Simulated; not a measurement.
# The (100) surface of rock-salt TiN, C on all N sites of the second plane (bottom of the slab: a bare face, its two planes held)

Method: PBE (plane waves to 420 eV, PAW).

Slab: 12 atoms, 10.7 Å thick at the start with caps and adatoms (thin: gaps and levels are the slab's own); k 12x12x1, smearing 0.1 eV, dipole-corrected; 4 atoms held, the rest relaxed; symmetry of the start imposed; no spin, no spin-orbit, no U. In PBE it is, or lies within 0.01 eV a 1x1 cell of, the lowest of the 2 structures of its composition computed so far; subsurface sites and larger cells were not tried.

The work function of the top face comes out as 3.00 eV and the energy released by relaxation comes out as 0.20 eV. The cost is roughly 2.8 core-minutes.
